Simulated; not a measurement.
This concerns the energy change from cell B to cell A (net 1 Cu taken out and 1 Ru added, other atoms rearranged). Reaction: cell B + Ru (hcp) → cell A + Cu (fcc). Negative: the products are lower in energy.

Cell A: a cell of composition RuSi24O48, 2.35 g/cm³, lattice held at the given values, so it may be under stress; spin state with PBE: net moment 2.0 μB a cell, k-point mesh 2×2×2.
```yaml
crystal:
  lattice:
    - [10.28639, 0.00000, 0.00000]
    - [0.00000, 10.28639, 0.00000]
    - [0.00000, 0.00000, 10.28639]
  atoms:
    - { symbol: O, position: [0.07334, 0.24941, 0.09904] }
    - { symbol: O, position: [0.14759, 0.24768, 0.35742] }
    - { symbol: O, position: [0.46657, 0.98176, 0.61571] }
    - { symbol: Si, position: [0.29944, 0.17336, 0.33915] }
    - { symbol: Si, position: [0.30696, 0.68661, 0.12044] }
    - { symbol: Si, position: [0.86218, 0.46983, 0.47397] }
    - { symbol: O, position: [0.72003, 0.43116, 0.52647] }
    - { symbol: Si, position: [0.93898, 0.16172, 0.12783] }
    - { symbol: O, position: [0.79054, 0.91731, 0.30692] }
    - { symbol: Si, position: [0.15725, 0.26510, 0.96180] }
    - { symbol: Si, position: [0.52547, 0.87605, 0.03552] }
    - { symbol: Si, position: [0.79102, 0.62083, 0.21101] }
    - { symbol: O, position: [0.98004, 0.81405, 0.59780] }
    - { symbol: O, position: [0.90073, 0.20758, 0.27418] }
    - { symbol: O, position: [0.15681, 0.41733, 0.91261] }
    - { symbol: Si, position: [0.05558, 0.94804, 0.55554] }
    - { symbol: O, position: [0.30891, 0.21400, 0.98011] }
    - { symbol: Si, position: [0.95664, 0.08179, 0.80070] }
    - { symbol: O, position: [0.83055, 0.71285, 0.78704] }
    - { symbol: O, position: [0.58924, 0.84633, 0.45369] }
    - { symbol: O, position: [0.66578, 0.69011, 0.27864] }
    - { symbol: O, position: [0.31749, 0.58109, 0.78560] }
    - { symbol: O, position: [0.33610, 0.54834, 0.18828] }
    - { symbol: O, position: [0.73805, 0.54653, 0.08285] }
    - { symbol: Si, position: [0.45311, 0.35572, 0.24000] }
    - { symbol: O, position: [0.53736, 0.39121, 0.10493] }
    - { symbol: O, position: [0.32592, 0.16059, 0.49697] }
    - { symbol: Si, position: [0.62752, 0.47168, 0.99691] }
    - { symbol: O, position: [0.88608, 0.95144, 0.86280] }
    - { symbol: O, position: [0.19524, 0.90118, 0.48976] }
    - { symbol: O, position: [0.06518, 0.16852, 0.87685] }
    - { symbol: O, position: [0.95858, 0.00262, 0.12410] }
    - { symbol: O, position: [0.04309, 0.85720, 0.30902] }
    - { symbol: O, position: [0.07085, 0.63039, 0.77874] }
    - { symbol: Si, position: [0.47124, 0.58604, 0.74838] }
    - { symbol: O, position: [0.50764, 0.72815, 0.68194] }
    - { symbol: O, position: [0.65802, 0.84864, 0.94661] }
    - { symbol: O, position: [0.49437, 0.47713, 0.63456] }
    - { symbol: Si, position: [0.19593, 0.89391, 0.32759] }
    - { symbol: O, position: [0.56593, 0.91179, 0.18708] }
    - { symbol: O, position: [0.88765, 0.73667, 0.15447] }
    - { symbol: O, position: [0.24920, 0.03380, 0.27724] }
    - { symbol: O, position: [0.43514, 0.74611, 0.04633] }
    - { symbol: O, position: [0.81522, 0.19032, 0.03512] }
    - { symbol: O, position: [0.43275, 0.98679, 0.96595] }
    - { symbol: O, position: [0.54822, 0.55764, 0.88678] }
    - { symbol: Si, position: [0.73449, 0.22551, 0.90259] }
    - { symbol: O, position: [0.86105, 0.52812, 0.32298] }
    - { symbol: O, position: [0.52184, 0.41422, 0.37464] }
    - { symbol: O, position: [0.71554, 0.38089, 0.90011] }
    - { symbol: O, position: [0.58518, 0.16979, 0.90948] }
    - { symbol: Si, position: [0.64821, 0.84514, 0.30738] }
    - { symbol: Si, position: [0.43570, 0.13594, 0.60743] }
    - { symbol: Si, position: [0.91765, 0.88045, 0.21842] }
    - { symbol: O, position: [0.82736, 0.17761, 0.78015] }
    - { symbol: O, position: [0.92088, 0.57324, 0.57751] }
    - { symbol: Si, position: [0.42851, 0.13432, 0.90441] }
    - { symbol: O, position: [0.69389, 0.90335, 0.69203] }
    - { symbol: Si, position: [0.56450, 0.85945, 0.61022] }
    - { symbol: O, position: [0.99183, 0.06571, 0.46286] }
    - { symbol: O, position: [0.44402, 0.19429, 0.26335] }
    - { symbol: Si, position: [0.18523, 0.57164, 0.87215] }
    - { symbol: O, position: [0.55539, 0.23587, 0.57152] }
    - { symbol: O, position: [0.19692, 0.66143, 0.00478] }
    - { symbol: O, position: [0.38206, 0.16296, 0.75475] }
    - { symbol: Si, position: [0.76466, 0.85347, 0.82620] }
    - { symbol: O, position: [0.05697, 0.03151, 0.68944] }
    - { symbol: O, position: [0.95074, 0.33716, 0.48534] }
    - { symbol: Si, position: [0.95264, 0.68322, 0.68655] }
    - { symbol: O, position: [0.27113, 0.78503, 0.24158] }
    - { symbol: Si, position: [0.56908, 0.38881, 0.52492] }
    - { symbol: Si, position: [0.99550, 0.21152, 0.40097] }
    - { symbol: Ru, position: [0.23630, 0.40355, 0.26184] }
```

Cell B: a cell of composition CuSi24O48, 2.30 g/cm³, lattice held at the given values, so it may be under stress; spin state with PBE: net moment 1.0 μB a cell, k-point mesh 2×2×2.
```xyz
73
Lattice="10.2864 0.0000 0.0000 0.0000 10.2864 0.0000 0.0000 0.0000 10.2864" Properties=species:S:1:pos:R:3 pbc="T T T"
O      0.7668     2.4143     1.0042
O      1.3511     2.4594     3.7510
O      4.9667    10.1540     6.0107
Si     2.8361     1.8560     3.5081
Si     3.2808     6.9539     1.3484
Si     8.8677     4.8014     4.8706
O      7.3390     4.6484     5.3689
Si     9.6361     1.5964     1.2742
O      8.2093     9.2872     3.1289
Si     1.6102     2.6448     9.8889
Si     5.4556     8.9383     0.3568
Si     8.2429     6.3012     2.0918
O     10.1578     8.2712     6.1468
O      9.1855     2.0130     2.7779
O      1.6557     4.2273     9.4356
Si     0.5445     9.6991     5.6945
O      3.1640     2.0735     9.9780
Si     9.8270     0.8145     8.1880
O      8.5716     7.2745     8.0644
O      6.1756     8.4727     4.6236
O      6.8859     7.0031     2.6724
O      3.3047     5.9822     8.1938
O      3.6115     5.5388     2.1030
O      7.7707     5.5124     0.7513
Si     4.5600     4.2303     2.3605
O      5.5360     4.1915     1.0145
O      3.4474     1.7576     5.0149
Si     6.5356     4.8906    10.1588
O      9.1314     9.7414     8.8261
O      2.0083     9.3168     5.0076
O      0.6303     1.7589     8.9379
O      9.8008    -0.0421     1.1780
O      0.5694     8.8373     3.0359
O      0.7590     6.4536     8.1277
Si     4.8469     6.0902     7.6902
O      5.1343     7.5632     6.9897
O      6.8131     8.6650     9.7228
O      5.0244     4.9736     6.5064
Si     2.1171     9.1923     3.3505
O      5.8783     9.3462     1.9132
O      9.2475     7.4905     1.5382
O      2.7229     0.3473     2.8411
O      4.5605     7.5763     0.5315
O      8.3895     1.9643     0.3057
O      4.4754    10.0403     9.9014
O      5.7684     5.8356     9.0413
Si     7.5349     2.2710     9.2379
O      8.9117     5.4011     3.3136
O      5.2966     4.3649     3.8199
O      7.2962     3.8628     9.1476
O      6.0117     1.6755     9.3749
Si     6.7371     8.5725     3.1016
Si     4.5713     1.4295     6.1364
Si     9.5077     8.9844     2.1747
O      8.4674     1.7596     7.9710
O      9.5760     5.7701     5.9843
Si     4.4177     1.2717     9.2450
O      7.1446     9.2381     7.0977
Si     5.8509     8.8134     6.1905
O     10.0403     0.5417     4.7571
O      3.6873     2.8381     2.5035
Si     1.9428     5.8168     9.0729
O      5.7521     2.5342     5.8238
O      2.1159     6.6488     0.2147
O      4.0236     1.5248     7.6741
Si     7.8936     8.7209     8.4662
O      0.5874     0.2869     7.0590
O      9.5452     3.3141     5.0012
Si     9.8680     6.9429     7.0880
O      2.9319     8.0066     2.5705
Si     5.8193     4.1177     5.3602
Si    10.1054     2.0602     4.1242
Cu     2.0583     5.4723     4.7914
```

Reference: Cu (fcc, Fm-3m), 1 atom in the cell; spin state with PBE: run without spin, k-point mesh 28×28×28 on the run's own vectors. Conventional cell: a = b = c = 3.6298 Å, α = β = γ = 90.00°.

Reference: Ru (hcp, P6₃/mmc), 2 atoms in the cell; spin state with PBE: run without spin, k-point mesh 30×30×14 on the run's own vectors. Conventional cell: a = 2.722 Å, b = 2.722 Å, c = 4.294 Å, α = 90.00°, β = 90.00°, γ = 120.00°.

Plane-wave PAW calculations with the program, its default PAW set, cutoff 420 eV, 500 eV for r2SCAN. The structures are at rest with PBE, within the held lattices; other levels are single points on them. HSE06 runs on coarser k-point meshes, mended by the PBE difference between the two meshes. Some cells are metallic or hold partly filled levels, where a hybrid on a coarse mesh is less sure. Neutral cells; Fermi-Dirac smearing of at most 0.10 eV in the solids, energies taken to zero width. The lattices are those relaxed with PBE or held as stated, so at other levels the solids can be strained, which adds to the spread. Larger cells are relaxed from a start prepared with the learned potential CHGNet till forces fall under 0.03 eV/Å, which some starts already meet. A dispersion term (D3(BJ), or D4 for r2SCAN) was computed beside these levels and is taken off wherever the name lacks it. The PAW files were made for PBE and serve at the other functionals too. Space groups of crystals are read within 0.01 Å. Static lattices, no vibrational contributions. Cells are local rest points, mostly with their start's symmetry. The d electrons get no Hubbard U. Spin states are those reached from the starting moments, not proven ground states. Values are for these cell sizes.

Task: Predict the value from PBE.

Result: 2.43 eV, for cell B + Ru (hcp) → cell A + Cu (fcc).

Task: List the value at the remaining levels and say how far they part.

Result: 
```json
[
 {"Level": "r2SCAN", "value (eV)": "2.20", "less PBE": "-0.23"},
 {"Level": "HSE06", "value (eV)": "2.18", "less PBE": "-0.25"}
]
```

The levels shown span 0.25 eV, from HSE06 (2.18) to PBE (2.43).
